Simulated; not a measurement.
Start of a relaxation of wurtzite ZnO compressed by 5.4% along both in-plane axes:

```xyz
4
Lattice="3.1010 0.0000 0.0000 -1.5505 2.6856 0.0000 0.0000 0.0000 5.4378" Properties=species:S:1:pos:R:3 pbc="T T T"
Zn     1.5505     0.8952     2.7106
Zn     0.0000     1.7904     5.4295
O      1.5505     0.8952     4.7719
O      0.0000     1.7904     2.0530
```

These are PBE (plane waves to 420 eV, PAW) values and carry that method's errors. Scalar-relativistic, without spin–orbit coupling. Its k-point mesh 10×10×5, Fermi–Dirac width 0.01 eV.

Held fixed: cell quantities a, b, gamma; free forces relaxed under 0.02 eV/Å.

Problem. What does it relax into, and how much energy is released?

Solution. The energy falls by 0.121 eV, and the end has space group P6_3mc, which the start had and the run cannot lower.

```xyz
4
Lattice="3.1010 0.0000 0.0000 -1.5505 2.6856 0.0000 0.0000 0.0000 5.5480" Properties=species:S:1:pos:R:3 pbc="T T T"
Zn     1.5505     0.8952     2.8358
Zn     0.0000     1.7904     5.6097
O      1.5505     0.8952     4.7982
O      0.0000     1.7904     2.0242
```
